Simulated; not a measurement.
## Energy of HgTe (space group No. 152) less that of zinc-blende HgTe, by level of theory

No measured value is used here.

```csv
level (code),value (meV/atom)
LDA,31
PBE,…
PBEsol,38
PBE-D3(BJ),-1
r²SCAN-D4,23
```

### Question
Fill in the missing entries.

### Answer

- PBE, value (meV/atom): 57

Density-functional levels without +SOC have no spin–orbit coupling. LDA, PBE, PBEsol, PBE-D3(BJ), r²SCAN-D4: the relaxation could not lower the start's symmetry, so the cell can be a saddle point above a distorted one. Each level is taken at its own relaxed cell. r²SCAN-D4 was run on the mirror-image cell (space group No. 154), which has the same energy by symmetry. The program's density-functional and Hartree–Fock values are scalar-relativistic unless marked +SOC, with PAW data made under PBE.
